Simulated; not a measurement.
Functionals compared on a constructed model of the (111) surface of silicon, 3x3 dimer-adatom-stacking-fault structure (bottom of the slab: one F an atom), in the program (plane waves, PAW). The structure was relaxed with PBE; the other rows are single points on it. Cutoff 420 eV (500 eV for r2SCAN).

Set-up: 61 atoms, 10.1 Å thick at the start with caps and adatoms (thin: gaps and levels are the slab's own); mesh 3x3x1; 0.025 eV smearing; dipole correction on; 18 atoms held, the rest relaxed; symmetry of the start imposed; no spin (no spin-polarised run to compare, though such a face may carry moments), no spin-orbit, no U. The slab shows no gap over 0.04 eV on its mesh. It is one candidate, not shown to be the stable structure of the face. These notes are the PBE run's.

| functional | work function of the top face (eV) | rough cost of the single point |
|---|---|---|
| PBE | 4.28 | – |
| r2SCAN | ___ | about 13 core-minutes (a rough figure) |

Q: Fill in the missing entries.

A: 
- r2SCAN, work function of the top face (eV): 4.31

The program is an electronic-structure code.
